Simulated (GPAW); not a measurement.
Worked example: zone-centre phonon calculation of CdSe (F-43m, 2 atoms in the cell) in GPAW.

Computed with revPBE, GPAW PAW datasets revPBE (gpaw-data 1.0.1) (plane waves; GPAW).

```
CdSe
1.0
    0.00000     3.07027     3.07027
    3.07027     0.00000     3.07027
    3.07027     3.07027     0.00000
Cd Se
1 1
Direct
  0.00000   0.00000   0.00000
  0.75000   0.75000   0.75000
```

Reference input (self-consistent single point, DFT revPBE, plane waves, GPAW PAW datasets revPBE (gpaw-data 1.0.1)): mode = pw; ecut = 550 eV; xc = revPBE; kpts = 5 5 5; mesh shift (steps) = 0 0 0; occupations.name = fermi-dirac; occupations.width = 0.05 eV; nbands = -8; convergence.density = 1e-05 e/electron; convergence.bands = -6; symmetry.symmorphic = false; symmetry.tolerance = 0.0005. This run's input differs from it in these lines:

```diff
@@ -2,2 +2,3 @@
 from ase.units import GPa
+from ase.vibrations import Vibrations
 from gpaw import GPAW
@@ -18,3 +19,3 @@
             convergence={'density': 1e-05, 'bands': -6},
-            symmetry={'symmorphic': False, 'tolerance': 0.0005},
+            symmetry={'point_group': False},
             maxiter=120)
@@ -31 +32,6 @@
 
+vib = Vibrations(atoms, delta=0.02)
+vib.run()
+vib.summary()
+frequencies = vib.get_frequencies()
+
```

The program printed (abridged):

```
     iter     time        total  log10-change:
                         energy   eigst   dens
iter:   1 --:--:--    -5.457972   +0.34
iter:   2 --:--:--    -5.378502   -1.27  -1.15
iter:   3 --:--:--    -5.105537   -1.44  -1.19
iter:   4 --:--:--    -5.098198   -3.35  -1.61
iter:   5 --:--:--    -5.107107c  -2.77  -1.66
iter:   6 --:--:--    -5.101386c  -3.95  -2.45
iter:   7 --:--:--    -5.098640c  -3.56  -2.61
iter:   8 --:--:--    -5.098790c  -4.74  -3.03
iter:   9 --:--:--    -5.098730c  -5.03  -3.19
iter:  10 --:--:--    -5.098732c  -6.11  -3.79
iter:  11 --:--:--    -5.098732c  -7.66c -4.07
iter:  12 --:--:--    -5.098733c  -7.86c -4.08
iter:  13 --:--:--    -5.098734c  -7.39  -4.15
iter:  14 --:--:--    -5.098734c  -8.94c -4.20
iter:  15 --:--:--    -5.098734c  -6.81  -4.24
iter:  16 --:--:--    -5.098734c  -8.73c -4.64
iter:  17 --:--:--    -5.098734c  -7.75c -4.69
iter:  18 --:--:--    -5.098734c  -9.01c -4.98
iter:  19 --:--:--    -5.098734c  -9.74c -4.97
iter:  20 --:--:--    -5.098734c  -8.78c -5.00c
Converged after 20 iterations.

Dipole moment: (3.152082, 3.152082, 3.152082) |e|*Ang

Energy contributions relative to reference atoms: (reference = -218287.437515)

Kinetic:        +20.183680
Potential:      -18.314422
External:        +0.000000
XC:              -7.018530
Entropy (-ST):   -0.000026
Local:           +0.050552
SIC:             +0.000000
--------------------------
Free energy:     -5.098747
Extrapolated:    -5.098734

Showing only first 2 kpts
 Kpt  Band  Eigenvalues  Occupancy
  0     7      3.43096    1.99862
  0     8      3.43096    1.99862
  0     9      4.10252    0.00424
  0    10      9.39309    0.00000

  1     7      3.16081    1.99999
  1     8      3.16081    1.99999
  1     9      5.56066    0.00000
  1    10      9.23525    0.00000

Fermi level: 3.79485

Gap: 0.672 eV
Transition (v -> c):
   [... lines left out ...]
Atomic positions and initial magnetic moments
Free energy:     -5.097837
Fermi level: 3.79538
Gap: 0.661 eV
Atomic positions and initial magnetic moments
Free energy:     -5.097837
Fermi level: 3.79537
Gap: 0.661 eV
Atomic positions and initial magnetic moments
Free energy:     -5.097837
   [... lines left out ...]
No difference between direct/indirect transitions

Forces in eV/Ang:
  0 Cd    0.00000    0.00000    0.09085
  1 Se   -0.00000   -0.00000   -0.09128

---------------------
  #    meV     cm^-1
---------------------
  0    0.2i      1.4i
  1    0.3       2.4
  2    0.8       6.4
  3   20.2     163.3
  4   20.3     163.4
  5   20.3     163.5
---------------------
Zero-point energy: 0.031 eV
```

The undisplaced cell converged in 20 iterations; each displaced cell then took its own self-consistent run. GPAW prints stress with tension positive. 

Summary of the result:
| Quantity | Value |
|---|---|
| Pressure | 2.46 GPa |
| Zone-centre frequencies (cm⁻¹; negative means imaginary) | -1, 2, 6, 163, 163, 163 |

The first three are the acoustic modes, which are zero but for numerical noise. The other three are the optical modes without LO–TO splitting, which displacements in the primitive cell leave out; in a polar crystal like CdSe the longitudinal mode lies higher.

The starting cell comes from a database of computed structures (which also holds hypothetical and non-ambient phases and stackings), without a prior relaxation at this level. The log's line on a gap gives a spacing of levels on this mesh, which the program prints for metals too.

Cost on one core of a shared machine: roughly 5 min.
